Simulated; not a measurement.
```yaml
crystal:
  lattice:
    - [7.14822, 0.02289, -0.00304]
    - [0.01984, 6.13446, -0.00385]
    - [-0.00247, -0.00361, 5.79129]
  atoms:
    - { symbol: Zn, position: [0.00186, 0.29209, 0.96854] }
    - { symbol: Zn, position: [0.49734, 0.34408, 0.96749] }
    - { symbol: Zn, position: [0.27660, 0.84902, 0.02798] }
    - { symbol: Zn, position: [0.72397, 0.85029, 0.96949] }
    - { symbol: Zn, position: [0.25335, 0.12688, 0.53489] }
    - { symbol: Zn, position: [0.74575, 0.17774, 0.53080] }
    - { symbol: Zn, position: [0.47470, 0.68111, 0.53228] }
    - { symbol: Zn, position: [0.02717, 0.68077, 0.47158] }
    - { symbol: S, position: [0.00896, 0.31783, 0.37054] }
    - { symbol: S, position: [0.48622, 0.33727, 0.37460] }
    - { symbol: O, position: [0.25901, 0.83572, 0.37906] }
    - { symbol: S, position: [0.74071, 0.83409, 0.37219] }
    - { symbol: O, position: [0.26198, 0.15417, 0.88026] }
    - { symbol: O, position: [0.73984, 0.17199, 0.87452] }
    - { symbol: O, position: [0.49263, 0.67538, 0.87905] }
    - { symbol: S, position: [0.00992, 0.67157, 0.87471] }
```

The mixing enthalpy is taken against the end members in the wurtzite type (which need not be the stable form of ZnS), relaxed in the same cell and mesh.

Methods: PBE (plane waves to 420 eV, PAW); HSE06 (plane waves to 420 eV, PAW). Geometries and values that name no level are of the first. Scalar-relativistic, without spin–orbit coupling; PBE gaps are too small against experiment. Its k-point mesh 3×4×4, Fermi–Dirac width 0.01 eV. HSE06 ran on meshes of its own (2×3×3); its edges and gaps are taken over the mesh and over extra points off it, mostly where PBE has its edges.

### Question
Give the composition and order of this alloy cell, and its volume, bond lengths, mixing enthalpy and gap.

### Answer
A 16-atom cell of Zn(O,S) started in the wurtzite structure, site fractions O 0.500, S 0.500, short-range order -0.17 in the first shell of the mixed sites (0 is random, a negative value favours unlike neighbours), space group P1 at the end.
| Item | Result |
|---|---|
| volume per atom | 15.87 Å³ |
| O–Zn bonds | 2.048 Å on average, from 1.990 to 2.113 (16) |
| S–Zn bonds | 2.326 Å on average, from 2.273 to 2.392 (16) |
| mixing enthalpy per site of the mixed sublattice | 154 meV |
| departure of the mean lattice parameter from Vegard's line | under 0.15 %, inside the noise of the relaxations |
| PBE gap over the mesh and listed points off it | 0.74 eV |
| HSE06 gap (2×3×3 mesh) | 2.01 eV |
| gap bowing from this cell (PBE) | 2.7 eV |
| gap bowing from this cell (HSE06) | 3.4 eV |
